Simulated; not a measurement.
The reference is ZrC in the rock salt structure (space group Fm-3m, No. 225; a = 4.709 Å; relaxed with 0.1 eV smearing). Axes: x, y, z lie along the cube axes.

Structures relaxed with PBE (PAW; 420 eV plane waves; without spin-orbit coupling).

Base:

Simulated powder pattern, Cu Kα, λ = 1.54184 Å (kinematic, ideal powder, no thermal factors, no anomalous dispersion; the 8 strongest lines at most, above 2 %, up to 2θ = 90°):

```json
[
 {"2θ (°)": "32.95", "I/Imax (%)": "100", "hkl": "(111)"},
 {"2θ (°)": "38.23", "I/Imax (%)": "79", "hkl": "(200)"},
 {"2θ (°)": "55.17", "I/Imax (%)": "52", "hkl": "(220)"},
 {"2θ (°)": "65.78", "I/Imax (%)": "42", "hkl": "(311)"},
 {"2θ (°)": "69.10", "I/Imax (%)": "17", "hkl": "(222)"},
 {"2θ (°)": "81.82", "I/Imax (%)": "8.1", "hkl": "(400)"}
]
```

After one change:

Simulated powder pattern, Cu Kα, λ = 1.54184 Å (kinematic, ideal powder, no thermal factors, no anomalous dispersion; the 8 strongest lines at most, above 2 %, up to 2θ = 90°):

| 2θ (°) | I/Imax (%) |
|---|---|
| 32.60 | 96 |
| 33.19 | 30 |
| 37.99 | 100 |
| 54.43 | 34 |
| 55.21 | 32 |
| 64.91 | 14 |
| 65.26 | 27 |
| 68.30 | 17 |

Question: What was done to the base?
A) biaxial strain −0.42 %, plane normal [111], relaxed out of plane
B) biaxial strain −1.25 %, plane normal [111], relaxed out of plane
C) biaxial strain +2.50 %, plane normal [111], relaxed out of plane
D) biaxial strain +1.25 %, plane normal [111], relaxed out of plane

Answer: D, biaxial strain +1.25 %, plane normal [111], relaxed out of plane. Its volume per atom is 13.29 Å³ against 13.05 Å³, and its space group is R-3m (No. 166).

Stability against distortions was not tested. All final runs are without spin polarisation.
